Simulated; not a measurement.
The parent structure is MoSi2 (space group I4/mmm, No. 139; a = 3.2017 Å, c = 7.8186 Å).

Method: r2SCAN (plane waves to 500 eV, PAW, no spin-orbit coupling).

One change was made to it. Results:

The c/a ratio rises by 1.235, from 2.442 to 3.677; the density decreases by 0.066 g/cm³ (6.30 g/cm³ → 6.24 g/cm³); the shortest interatomic distance drops by 0.260 bohr, from 4.867 bohr to 4.607 bohr.

Question: What was done to the base?
A. Si → Pb
B. Mo → Os
C. Mo → Bi
D. Mo → Nb

Answer: C, Mo → Bi. For comparison, the c/a ratio in the other runs: Si → Pb gives 2.665; Mo → Nb gives 2.510; Mo → Os gives 2.260.

Stability against distortions was not tested. As relaxed here, BiSi2, MoPb2, NbSi2 and OsSi2 are hypothetical phases, not in the database extracts checked. All final runs are without spin polarisation. An odd electron count without spin: BiSi2 and NbSi2. BiSi2 changed shape or symmetry markedly on relaxing and may have left the parent's structure type. MoPb2 and OsSi2 have a high density of states at the Fermi level and may be magnetic at this level.

The program is a code for electronic structure.
